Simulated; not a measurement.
PbI2 (model structure, from the CdCl2 type, R-3m, No. 166): properties by level of theory

```json
[
 {"level (code)": "PBE", "lattice parameter a (Å)": "4.674", "c axis length (Å)": "23.516"},
 {"level (code)": "PBEsol", "lattice parameter a (Å)": "4.539", "c axis length (Å)": "21.459"},
 {"level (code)": "PBE-D3(BJ)", "lattice parameter a (Å)": "4.551", "c axis length (Å)": "21.175"}
]
```

The program's density-functional and Hartree–Fock values are scalar-relativistic unless marked +SOC, with PAW data made under PBE.

The computed numbers hold no vibrational or temperature effects.

A model structure was made by putting elements into a prototype or built by hand; it is no filed structure, need not be a known phase, and can be a saddle point held by its symmetry.

The program is an electronic-structure code.
